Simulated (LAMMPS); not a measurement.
LAMMPS 22 Jul 2025, classical MD, Vashishta (InP.vashishta): InP, 10648 atoms.

task: MD, nve
potential: Vashishta, InP.vashishta
copies of the repeat unit: 11×11×11
shape (slab and sphere leave vacuum in the box): bulk
steps: 2000
timestep: 1 fs
thermo: 50
newton: on (default)
atom_modify sort (bins of 2 Å where set): 1000 (default)
comm_style: brick (default)
box: 64.6 × 64.6 × 64.6 Å
start: generated zinc blende lattice, warmed in an untimed run

All runs start from one configuration, warmed at this fixed volume for 1000 steps under a thermostat at 900 K. The run at a skin of 2 Å has a mean temperature of 899 K and a mean pressure of 2.4 GPa.

Each setting ran once; only counts and results are compared.

With neigh_modify every 1 delay 0 check yes, skins of 0.1, 0.3, 0.5, 1, 1.5, 2, 3 Å were run. Further schedules:
- skin 0.3 Å, every 10 delay 0 check yes
- skin 2 Å, every 20 delay 0 check no
- skin 1 Å, every 100 delay 0 check no
- skin 0.3 Å, every 1 delay 10 check yes
- skin 2 Å, every 10 delay 0 check yes
- skin 0.3 Å, every 20 delay 0 check no
- skin 1 Å, every 1 delay 10 check yes

A schedule counts as rebuilding too seldom if it fails, if it shows a dangerous build (check yes), or if it rebuilds less often than the check at every step does at that skin (check no).

Problem. How often does the distance check rebuild the lists at each skin, and which schedules rebuild too seldom?

Solution. With the check at every step the rebuilds are 678 at 0.1 Å, 275 at 0.3 Å, 168 at 0.5 Å, 81 at 1 Å, 47 at 1.5 Å, 19 at 2 Å, 0 at 3 Å. Too seldom: skin 0.3 Å, every 10 delay 0 check yes; skin 1 Å, every 100 delay 0 check no; skin 0.3 Å, every 1 delay 10 check yes; skin 0.3 Å, every 20 delay 0 check no.

```tsv
setting	rebuilds	dangerous builds	list entries an atom	change of the total energy (meV/atom)
skin 0.1 Å, every 1 delay 0 check yes	678	—	33.7	under 0.001
skin 0.3 Å, every 1 delay 0 check yes	275	—	37.4	under 0.001
skin 0.5 Å, every 1 delay 0 check yes	168	—	42.4	under 0.001
skin 1 Å, every 1 delay 0 check yes	81	—	50.3	under 0.001
skin 1.5 Å, every 1 delay 0 check yes	47	—	72.6	under 0.001
skin 2 Å, every 1 delay 0 check yes	19	—	86.1	under 0.001
skin 3 Å, every 1 delay 0 check yes	0	—	123	under 0.001
skin 0.3 Å, every 10 delay 0 check yes	200	200	37.4	under 0.001
skin 2 Å, every 20 delay 0 check no	100	not counted	86.1	under 0.001
skin 1 Å, every 100 delay 0 check no	20	not counted	50.3	under 0.001
skin 0.3 Å, every 1 delay 10 check yes	200	200	37.4	under 0.001
skin 2 Å, every 10 delay 0 check yes	18	0	86.1	under 0.001
skin 0.3 Å, every 20 delay 0 check no	100	not counted	37.4	+0.013
skin 1 Å, every 1 delay 10 check yes	81	0	50.3	under 0.001
```

Where the energy changes as in the checked runs, the late rebuilds cost nothing that shows in this run. List entries are as LAMMPS prints them (Ave neighs/atom).
